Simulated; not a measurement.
Output of an unnamed-code run (abridged):

```
WARN the atoms were moved onto the symmetric positions of the space group found under crystal.symmetry.tolerance 1.0e-5 (fractional …
WARN basis.ecutwfc = 420 eV, the default
WARN dft: RAYON_NUM_THREADS=1 ignored (pool sized by the plan → 1); use --threads N
Pseudopotentials: kind: paw
Pseudopotential: Mn, paw, valence charge 15
Pseudopotential: I, paw, valence charge 17
Crystal: 3 atoms, lattice volume = 107.543 Å³
Basis set: ecut = 420 eV, 2057 PW (Γ), exchange–correlation on 60×60×96 points (8 copies of the dense FFT grid, shifted against one another)
Bands: 32, of which v1, the nominal top of the filled ones, is band 25 counted from 1 (24 counted from 0)
Symmetry: 12 space group operations
Space group: P-3m1 (ITA 164), of the structure as read, at distance tolerance 4.8e-5 Å
Magnetic group: BNS 164.85 (UNI 1315), of the structure as read, at distance tolerance 4.8e-5 Å
k-points: 12 of 75
PAW frozen core: Mn, regenerated for the run's functional, and the local potential with it
PAW frozen core: I, regenerated for the run's functional, and the local potential with it
Initial density: superposition of atomic densities (chi_scale 0.1, normalization cell, long waves kept (reshape's long-wave potential 0.14 eV rms))
Starting moments: Σ|m| = 4 μB on 1 of 3 sites
Initial wavefunctions: pseudopotential atomic-orbital guess
Eigensolver: davidson
Functional: x = pbesol(κ = 0.804, μ = 0.12345679012345678), c = pbesol(β = 0.046)
SCF iter   1: F=—  HF=-18735.228111 eV  |F-HF|=—  |Δ(HF+E_count)|=         —  Δρ=5.74e-2 (↑5.74e-2 ↓3.32e-2)  dr2=1.44e1  dr2_m=2.25e-1  M=4.446 μB ∫|m|=4.447 μB  β_m=0.30  ethr=3.10e-3  ⟨swp⟩=8.7  Hψ=3692  notcnv=0
Mixer restart at iter 1: flushing history
all-band conjugate gradients solve this SCF's bands
preconditioner: auto → none
SCF iter   2: F=—  HF=-18735.112769 eV  |F-HF|=—  |Δ(HF+E_count)|=   1.15e-1  Δρ=3.18e-2 (↑3.18e-2 ↓1.52e-2)  dr2=3.67e0  dr2_m=3.32e-1  M=4.962 μB ∫|m|=4.962 μB  β_m=0.40  ethr=3.10e-3  ⟨swp⟩=3.1  Hψ=1837  notcnv=0  defer=33
preconditioner: auto → Resta (q_TF=auto, 2.393 Å⁻¹)
spin=Collinear: Resta preconditioning applied to the charge; magnetization (m = ρ↑ − ρ↓) channel mixes plain (no charge-response kernel on spin).
SCF iter   3: F=—  HF=-18734.608472 eV  |F-HF|=—  |Δ(HF+E_count)|=   5.04e-1  Δρ=1.31e-2 (↑1.31e-2 ↓8.27e-3)  dr2=6.09e-1  dr2_m=8.11e-2  M=5.000 μB ∫|m|=5.000 μB  β_m=0.52  ethr=3.10e-3  ⟨swp⟩=3.0  Hψ=1167  notcnv=0  defer=36
SCF iter   4: F=—  HF=-18734.460432 eV  |F-HF|=—  |Δ(HF+E_count)|=   1.48e-1  Δρ=4.89e-3 (↑1.95e-3 ↓4.89e-3)  dr2=3.82e-2  dr2_m=3.99e-3  M=5.000 μB ∫|m|=5.000 μB  β_m=0.76  ethr=1.24e-3  ⟨swp⟩=3.2  Hψ=1227  notcnv=0  defer=36
SCF iter   5: F=—  HF=-18734.501404 eV  |F-HF|=—  |Δ(HF+E_count)|=         —  Δρ=2.52e-3 (↑5.62e-4 ↓2.52e-3)  dr2=9.08e-3  dr2_m=1.80e-3  M=5.000 μB ∫|m|=5.000 μB  β_m=0.76  ethr=7.79e-5  ⟨swp⟩=2.5  Hψ=1314  notcnv=0  defer=42
Mixer restart at iter 5: flushing history
SCF iter   6: F=—  HF=-18734.502334 eV  |F-HF|=—  |Δ(HF+E_count)|=   9.30e-4  Δρ=1.77e-3 (↑1.77e-3 ↓3.62e-4)  dr2=2.16e-3  dr2_m=8.15e-4  M=5.000 μB ∫|m|=5.000 μB  β_m=0.76  ethr=1.85e-5  ⟨swp⟩=2.0  Hψ=1490  notcnv=0  defer=42
SCF iter   7: F=—  HF=-18734.501755 eV  |F-HF|=—  |Δ(HF+E_count)|=   5.79e-4  Δρ=4.49e-4 (↑4.31e-4 ↓4.49e-4)  dr2=8.22e-4  dr2_m=4.85e-6  M=5.000 μB ∫|m|=5.000 μB  β_m=0.69  ethr=4.42e-6  ⟨swp⟩=2.0  Hψ=1532  notcnv=0  defer=42
SCF iter   8: F=—  HF=-18734.501676 eV  |F-HF|=—  |Δ(HF+E_count)|=   7.85e-5  Δρ=9.55e-5 (↑9.55e-5 ↓8.37e-5)  dr2=8.50e-5  dr2_m=2.55e-7  M=5.000 μB ∫|m|=5.000 μB  β_m=0.85  ethr=1.68e-6  ⟨swp⟩=2.0  Hψ=1379  notcnv=0  defer=42
SCF iter   9: F=—  HF=-18734.501781 eV  |F-HF|=—  |Δ(HF+E_count)|=   1.05e-4  Δρ=6.56e-5 (↑4.41e-5 ↓6.56e-5)  dr2=1.78e-5  dr2_m=2.87e-7  M=5.000 μB ∫|m|=5.000 μB  β_m=0.84  ethr=1.74e-7  ⟨swp⟩=2.0  Hψ=1010  notcnv=0  defer=42
SCF iter  10: F=—  HF=-18734.501800 eV  |F-HF|=—  |Δ(HF+E_count)|=   1.92e-5  Δρ=3.03e-5 (↑1.93e-5 ↓3.03e-5)  dr2=3.36e-6  dr2_m=5.48e-8  M=5.000 μB ∫|m|=5.000 μB  β_m=0.92  ethr=3.64e-8  ⟨swp⟩=2.9  Hψ=1259  notcnv=0  defer=42
SCF iter  11: F=—  HF=-18734.501803 eV  |F-HF|=—  |Δ(HF+E_count)|=   3.33e-6  Δρ=5.02e-6 (↑5.02e-6 ↓2.65e-6)  dr2=7.24e-8  dr2_m=5.12e-9  M=5.000 μB ∫|m|=5.000 μB  β_m=0.96  ethr=6.85e-9  ⟨swp⟩=2.0  Hψ=1016  notcnv=0  defer=42
SCF iter  12: F=-18734.501804 eV  HF=-18734.501804 eV  |F-HF|=1.27e-8  |Δ(HF+E_count)|=   2.64e-7  Δρ=1.87e-6 (↑1.26e-6 ↓1.87e-6)  dr2=1.63e-8  dr2_m=1.70e-10  M=5.000 μB ∫|m|=5.000 μB  ethr=1.48e-10  ⟨swp⟩=12.0  Hψ=3820  notcnv=0
SCF 1 converged in 12 iterations: F = -18734.501804 eV  dr2 = 1.63e-8
SCF converged after 12 iterations
Magnetization: 5.0000 μB (27.0000 up, 22.0000 down)
Absolute magnetization: 5.0004 μB (∫|ρ↑−ρ↓|, with the PAW one-centre terms)
Spin contamination: 0.0107 ħ² per cell (⟨S²⟩ above its minimum at these occupations)
Per-site moments (μB) at R_I (Å): [(4.464193938852336, 1.2036808649353279), (0.10001660654937937, 1.2036808649353279), (0.10001660654937945, 1.2036808649353279)]
Free energy (F): -18734.501804 eV
Harris-Foulkes:  -18734.501804 eV  (|F-HF|=1.27e-8)
Internal energy: -18734.501802 eV  (E = F + TS)
E sigma→0 (E₀):  -18734.501803 eV
Entropy (-TS):   -0.000002 eV (-0.001 meV/atom)
Fermi energy:    6.412859 eV
--- Per-component energies (eV) ---
  E_band       = -1136.404831
  E_kinetic    = 629.592711
  E_local      = -7971.823226  (includes V_loc(G=0)·N_el)
  E_nonlocal   = 705.546518
  E_hartree    = 3435.749073
  E_xc         = -318.443283
  E_vxc        = -355.169606  (∫ρ·V_xc dr)
  E_paw        = -10711.584482  (= ΣΔE_a)
  E_vpaw       = -1016.041508  (= ΣTr[D̂ρ^β])
  E_aug_tail   = -0.004871  (compensation charges beyond the density's cutoff)
  E_ewald      = -4504.528164
  E_core_change = 0.993922  (= ΣΔE_core)
  E_smearing   = -0.000002  (= −TS)
  E_closure    = 0.000000  (closes the sum)
  Σ components = -18734.501804   (vs F -18734.501804, Δ=0.00e0)
--- Forces (eV/Å), atoms counted from 1 ---
  atom   1  Mn    -0.00000000    -0.00000000     0.00000000
  atom   2  I      0.00000000     0.00000000    -0.25451123
  atom   3  I      0.00000000    -0.00000000     0.25451123
  max |Σ_I F_I| component: 2.10e-30 eV/Å
--- Stress (GPa, compression-positive) ---
       -1.986582       0.000000       0.000000
        0.000000      -1.986582       0.000000
        0.000000       0.000000      -1.470559
  P = ⅓ Tr σ = -1.8146 GPa (-18.146 kbar)
  The stress holds the Pulay correction. Without it, at fixed plane waves, as pw.x and ABINIT print it: P = -1.8474 GPa
--- Band table (eV; the first three rows and the last of 24) ---
  k-point 0 ↑: bands = ["-75.2583", "-44.1349", "-44.1349", "-44.1345", "-38.6398", "-38.6398", "-38.6397", "-38.6397", "-38.6268", "-38.6268", "-38.6261", "-38.6261", "-38.6212", "-38.6210", "-7.0915", "-6.4185", "1.3048", "2.4666", "2.4666", [...]
  k-point 1 ↑: bands = ["-75.2583", "-44.1349", "-44.1349", "-44.1345", "-38.6398", "-38.6398", "-38.6397", "-38.6397", "-38.6268", "-38.6268", "-38.6262", "-38.6262", "-38.6212", "-38.6210", "-7.0306", "-6.5011", "1.6324", "2.4722", "2.4722", [...]
  k-point 2 ↑: bands = ["-75.2583", "-44.1352", "-44.1350", "-44.1345", "-38.6397", "-38.6397", "-38.6395", "-38.6394", "-38.6268", "-38.6268", "-38.6263", "-38.6262", "-38.6210", "-38.6208", "-6.8927", "-6.3382", "1.5808", "2.2783", "2.5264", [...]
  k-point 11 ↓: bands = ["-70.5509", "-39.5072", "-39.5072", "-39.5011", "-38.6187", "-38.6183", "-38.6179", "-38.6177", "-38.6062", "-38.6055", "-38.6052", "-38.6050", "-38.5996", "-38.5995", "-6.1953", "-6.1313", "1.8271", "2.3456", "2.9798", [...]
```

The structure:

```
CELL_PARAMETERS angstrom
      4.16858     0.00000     0.00000
     -2.08429     3.61010     0.00000
      0.00000     0.00000     7.14620
ATOMIC_POSITIONS crystal
  Mn 0.00000 0.00000 0.00000
  I  0.33333 0.66667 0.23089
  I  0.66667 0.33333 0.76911
```
Moments meant for the start (each program seeds them in its own way; μB, in the order of the atoms Mn I I): 4.0 0.0 0.0.

Problem. What input produced this log?

Solution. Other spellings and defaults could give the same log, and not every line can be read from it. The input that was run (DFT, PBEsol, plane waves, PAW files made with PBE):

Unnamed-code input:
```yaml
# MnI2
crystal:
  lattice:
    - [4.168580, 0.000000, 0.000000]
    - [-2.084290, 3.610096, 0.000000]
    - [0.000000, 0.000000, 7.146200]
  atoms:
    - { symbol: Mn, position: [0.000000, 0.000000, 0.000000], spin: 4.0 }
    - { symbol: I, position: [0.333333, 0.666667, 0.230890] }
    - { symbol: I, position: [0.666667, 0.333333, 0.769110] }
kpoints:
  mp_grid: { grid: [5, 5, 3] }
hamiltonian:
  xc: pbesol
  pseudopotentials: { paw: { folder: ./paw }, kind: paw }
magnetization:
  spin_polarized: true
scf:
  occupations: { method: fermi_dirac, width: 0.05 }
output:
  forces: true
  eigenvalues: true
  stress: true
```

The starting cell comes from a database of computed structures (which also holds hypothetical and non-ambient phases and stackings), without a prior relaxation at this level. Spin-orbit coupling is off. With one magnetic atom in the cell only a parallel order is possible. The unnamed code's pressure includes its estimate of the finite-basis (Pulay) stress.

The unnamed code is a quantum-chemistry and plane-wave program.
